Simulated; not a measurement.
Consider PbF₂ in the fluorite structure (space group Fm-3m, No. 225; a = 5.899 Å).

Perturbation: an isotropic linear strain of +1.57 %; the atoms relax in the strained cell.

Levels (PAW): PBEsol (420 eV, no spin-orbit coupling); r2SCAN (500 eV, without spin-orbit coupling).

The geometry is relaxed with PBEsol.

| Item | Value |
|---|---|
| PBEsol band gap | 4.31 eV |
| PBEsol pressure | -31.9 kbar |
| PBEsol gap character | indirect, W → X |

What does r2SCAN give at this geometry for the band gap, pressure and gap character?

The band gap rises by 0.63 eV to 4.94 eV; the pressure goes up by 6.9 kbar to -25.0 kbar; the gap character remains indirect, W → X.

Single points use the geometry relaxed with PBEsol. Their cutoffs differ, which shifts pressures a little. With Pb present, leaving out spin-orbit coupling can change the band edges. Whether these cells are dynamically stable was not tested.
